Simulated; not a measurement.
AlN (P6_3mc), PBE with spin-orbit coupling, rigid bands: Condition of this run: biaxial stress in the c plane of -9 GPa (compression positive) (the target of the relaxation). band gap 3.73 eV, N_c = 4.08e18 cm⁻³ and N_v = 4.52e19 cm⁻³ at 300 K, conductivity masses along x (a = (3.18, 0.00, 0.00) Å; b = (-1.59, 2.76, 0.00) Å; c = (0.00, 0.00, 4.91) Å) of 0.295 mₑ (electrons) and 2.97 mₑ (holes). Take k_BT = 0.02585 eV.

Problem. What thermal injection velocity √(2k_BT/πm) limits a ballistic channel along the direction named?

Solution. 9.91e6 cm/s for electrons and 3.12e6 cm/s for holes, a ratio of √(m_h/m_e) = 3.17, for dilute carriers.

Problem. A film of it is 5 nm thick, with its normal along the direction named. Estimate the confinement energies in an infinite well.

Solution. ħ²π²/(2m t²) = 0.376 eV·nm²/(m/mₑ × t²) gives 51.0 meV for electrons and 5.06 meV for holes, so the gap would widen to about 3.79 eV. Finite barriers and nonparabolic bands lower this, and with several valleys or bands the heaviest mass along the normal sets the lowest level, not this average.

Problem. Find the intrinsic carrier density and the intrinsic Fermi level.

Solution. n_i = √(N_c N_v) exp(−E_g/2k_BT) = 1.36e19 × exp(−72.14) = 6.3e-13 cm⁻³. The level lies (k_BT/2) ln(N_v/N_c) = 31 meV from mid-gap (positive towards the conduction band). Each 0.1 eV added to the gap lowers n_i by a factor of 6.9.

Rigid, parabolic bands with the computed gap; masses take one relaxation time for all states. Geometry: cell and atoms relaxed with PBEsol.
